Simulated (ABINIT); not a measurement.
**A short convergence ladder for ZnSe (F-43m, 2 atoms in the cell)**

```yaml
crystal:
  lattice:
    - [0.00000, 2.82083, 2.82083]
    - [2.82083, 0.00000, 2.82083]
    - [2.82083, 2.82083, 0.00000]
  atoms:
    - { symbol: Zn, position: [0.00000, 0.00000, 0.00000] }
    - { symbol: Se, position: [0.25000, 0.25000, 0.25000] }
```

Base method: LDA (PW92), PAW (JTH v2.0 LDA PAW) (plane waves; ABINIT 10.0.3).

Base settings: pseudos = [Zn.LDA_PW-JTH.xml, Se.LDA_PW-JTH.xml]; ecut = 30 Ha; pawecutdg = 60 Ha; pawxcdev = 0; occopt = 3; tsmear = 0.00036749 Ha; ngkpt = 4 4 4; nshiftk = 1; shiftk = 0 0 0; potentials = JTH v2.0 LDA PAW.

The count of work is k-points × plane waves × bands × iterations; it is no time. 

**The size of the supercell around a displaced atom**

On ZnSe (F-43m, 4 atoms in the cell), and larger cells.

Steps: 2 x 1 x 1 supercell, one Zn atom moved by 0.02 angstrom along z; 2 x 2 x 1 supercell, one Zn atom moved by 0.02 angstrom along z; and so on, with the mesh thinned in proportion.

Only quantities that move along the ladder and can be compared are tabulated.

```tsv
atoms	largest change of a force by the displacement (eV/Å)	count of work / last
4	0.1192	0.51
8	0.1381	1.2
16	0.1240	1.0
```

Smallest size that holds the largest change of a force by the displacement within 0.002 eV/Å: not settled: the last two steps still differ by 0.014 eV/Å, over half the tolerance, so the ladder does not show it.

On the base run: the starting cell has typed, rounded lattice constants, without a prior relaxation at this level. Its lattice was rescaled by up to half a per cent.

Geometry of the run shown, against that cell: 2 x 2 x 2 supercell, one Zn atom moved by 0.02 angstrom along z.
